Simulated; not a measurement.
System: SiS₂ (Ibam, No. 72). Method: PBE-D4 (PAW).

Run with plane-wave cutoff 500 eV, 10×10×10 k mesh, gaussian smearing 0.02 eV, scalar-relativistic PAW data made under PBE.

Cell (relaxed at this level):

```
CELL_PARAMETERS angstrom
     -2.69504     4.77124     2.76231
      2.69504    -4.77124     2.76231
      2.69504     4.77124    -2.76231
ATOMIC_POSITIONS crystal
  Si 0.75000 0.75000 0.00000
  Si 0.25000 0.25000 0.00000
  S  0.88043 0.78228 0.66271
  S  0.11957 0.21772 0.33729
  S  0.61957 0.28228 0.90184
  S  0.38043 0.71772 0.09816
```

Question: Give the computed band gap.

Answer: 
* **band gap**: 2.62 eV (on the SCF k mesh)

Cost on a shared machine: roughly 2.0 core-minutes.

The program is a code for electronic structure.
